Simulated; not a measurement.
Worked energetics: Si(111):H with two OH

System: Si(111):H with two OH, 3 bilayers in a 11.5 x 6.6 Å surface cell, sampled on 1x2x1. Calculation: PBE-D3(BJ) (plane waves to 420 eV, PAW). The slab states were run without spin polarisation. Energies are electronic; tops by NEB or saddle search, between relaxed ends that need not be the lowest states, on an unconverged cell and mesh. A partial Hessian shows a single imaginary mode at the top, within the atoms moved.

The reaction: TMB exchanges a ligand with a surface O-H group and alkane forms.

The adsorption energy of TMB at the start, against the free TMB and the surface before it arrives, is -0.34 eV.

Total energies of the cell in eV (only differences have meaning):

| state | energy (eV) |
|---|---|
| start | -25276.795 |
| top of the barrier | -25275.924 |
| end | -25278.066 |

Q: Work out the barrier, the reaction energy, the back barrier, whether reaction or desorption wins, the rate at 523 K and the temperature at which it reaches one per second, for an assumed prefactor of 1e13 per second.

A: Barrier = -25275.924 - (-25276.795) = 0.87 eV. Reaction energy = -25278.066 - (-25276.795) = -1.27 eV. Back barrier = -25275.924 - (-25278.066) = 2.14 eV.
Against the free TMB and the slab the top lies at adsorption energy + barrier = -0.34 + 0.87 = +0.53 eV, above the separated reactants, so on energy alone an adsorbed molecule leaves more readily than it reacts.
With equal prefactors, reaction over desorption at 523 K = exp((0.34 - 0.87) / 0.0451) = about 10^-5.1; desorption usually has the larger prefactor, which lowers this ratio.
With an assumed prefactor of 1e13 per second, the rate at 523 K (kT = 0.0451 eV) is 1e13 x exp(-0.87 / 0.0451) = about 10^4.6 per second, and it reaches one per second at T = 0.87 / (8.617e-5 x ln 1e13) = about 340 K. This rate is for a molecule that stays adsorbed; most leave first. A hydrogen atom moves in this step, so zero-point energy and tunnelling, left out here, usually make it faster, above all at low temperature.

Here TMB is trimethylboron.
